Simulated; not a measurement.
A periodic model of amorphous In9Ga9Zn9O37Ag2:

```
Ag2Ga9In9Zn9O37
1.0
    9.59390    -0.23908     0.13147
   -0.23908     9.31631     0.09085
    0.13147     0.09085     9.59423
In Ga Zn O Ag
9 9 9 37 2
Direct
  0.76588   0.54911   0.64068
  0.04206   0.53525   0.37016
  0.00786   0.00246   0.07845
  0.26330   0.74506   0.53137
  0.33432   0.20111   0.85688
  0.54182   0.26522   0.44678
  0.92751   0.86334   0.40459
  0.85155   0.67400   0.04184
  0.95570   0.29036   0.87077
  0.03335   0.63198   0.76201
  0.31341   0.03393   0.30233
  0.59349   0.39325   0.95253
  0.11281   0.26209   0.24613
  0.46907   0.75745   0.13136
  0.79634   0.35145   0.17722
  0.23136   0.86881   0.90455
  0.45162   0.51071   0.63202
  0.67080   0.13719   0.73603
  0.48341   0.93577   0.63055
  0.86532   0.91403   0.75375
  0.65580   0.62260   0.34619
  0.19634   0.34007   0.58644
  0.56108   0.73616   0.83498
  0.23421   0.53342   0.00450
  0.16122   0.02721   0.64213
  0.88714   0.20399   0.51116
  0.40631   0.41499   0.20152
  0.33915   0.99196   0.76682
  0.40107   0.30878   0.64665
  0.60737   0.09052   0.55600
  0.60206   0.36100   0.15052
  0.95727   0.00424   0.57273
  0.13297   0.21407   0.74171
  0.15029   0.79245   0.72471
  0.63825   0.74153   0.02613
  0.21732   0.04639   0.00058
  0.60369   0.47535   0.50047
  0.56698   0.20281   0.88485
  0.45285   0.93637   0.21243
  0.05624   0.31248   0.42933
  0.47324   0.61549   0.26579
  0.76094   0.24303   0.35297
  0.30627   0.96562   0.48951
  0.97989   0.53768   0.59667
  0.45614   0.72108   0.64902
  0.85066   0.88550   0.20341
  0.89367   0.06484   0.89883
  0.27951   0.52677   0.53070
  0.65841   0.93270   0.77105
  0.81076   0.28181   0.69029
  0.18927   0.44997   0.20272
  0.85511   0.70253   0.80305
  0.08838   0.48688   0.87635
  0.36628   0.23141   0.32262
  0.76436   0.72415   0.48258
  0.38321   0.39088   0.98029
  0.58824   0.52342   0.78779
  0.05258   0.78756   0.00427
  0.12425   0.06268   0.27112
  0.10868   0.74808   0.37663
  0.79974   0.43187   0.97348
  0.34799   0.72579   0.97937
  0.85608   0.54281   0.24024
  0.96342   0.24793   0.11796
  0.66371   0.01058   0.01731
  0.66172   0.02174   0.29883
```

Methods: PBE, scalar-relativistic without spin-orbit coupling; r2SCAN, scalar-relativistic without spin-orbit coupling; HSE06, scalar-relativistic without spin-orbit coupling. Neutral PBE cell, which sets pressure and energy: sampling: a 2×2×2 Γ-centred mesh; Fermi-Dirac width 0.02 eV; no spin polarisation. Exact exchange is cut at the faces of this 9 Å cell, which leaves hybrid gaps a finite-size error.

The cell was made by melting and quenching with the CHGNet potential and then relaxed with DFT. O atoms were pushed apart during the dynamics, to hinder bonds among them. The hot cell started wider than the set density and was brought back towards it in steps. It is the lowest in DFT energy of 2 quenches. It is a model cell: composition and starting density were chosen by hand, and all elements were melted together. No dispersion term was used. The simulated quench is rapid and tends to freeze in more defects than a deposited or slowly cooled glass has. One small periodic cell is one sample of the glass; other quenches scatter about these values. Volume and shape were free in the relaxation.

**Question.** Give the pressure and the spacing of the highest filled and lowest empty levels.

**Answer.** 
```json
{
  "Pressure on a 2×2×2 Γ-centred mesh": "0.14 GPa",
  "Largest force and stress component on that mesh (the relaxation ran on the zone centre alone)": "0.11 eV/Å and 0.2 GPa",
  "Gap on a 2×2×2 Γ-centred mesh (PBE)": "0.33 eV",
  "Gap at the zone centre (PBE)": "0.36 eV",
  "Gap at the zone centre (r2SCAN)": "0.77 eV",
  "Gap at the zone centre (HSE06)": "1.87 eV"
}
```

**Question.** At PBE and the zone centre, how localised are the states just below and above the Fermi level (participation number: the atoms over which a state spreads)?

**Answer.** The highest filled state is spread over 6.6 atoms' worth, largest on Ag65, with weights by element (charge in smoothed Voronoi cells) O 0.55, Ag 0.38, Zn 0.04. The lowest empty state is spread over 56.3 atoms' worth, largest on Ag66, with weights by element (charge in smoothed Voronoi cells) O 0.49, In 0.19, Zn 0.13.

The lowest empty band disperses over the mesh by more than the PBE gap, so the gap is a value of this cell and mesh.

Cut-offs for bonds: In-In 3.12 Å, In-Ga 2.90 Å, In-Zn 2.90 Å, In-O 2.66 Å, In-Ag 3.16 Å, Ga-Ga 2.68 Å, Ga-Zn 2.68 Å, Ga-O 2.26 Å, Ga-Ag 2.94 Å, Zn-Zn 2.68 Å, Zn-O 2.58 Å, Zn-Ag 2.94 Å, O-O 1.58 Å, O-Ag 2.53 Å, Ag-Ag 3.19 Å. Two cations that share two anions don't count as bonded, nor two that share one unless they lie closer than In-In 3.04 Å, In-Ga 2.82 Å, In-Zn 2.82 Å, In-Ag 3.07 Å, Ga-Ga 2.61 Å, Ga-Zn 2.61 Å, Ga-Ag 2.86 Å, Zn-Zn 2.61 Å, Zn-Ag 2.86 Å, Ag-Ag 3.10 Å.
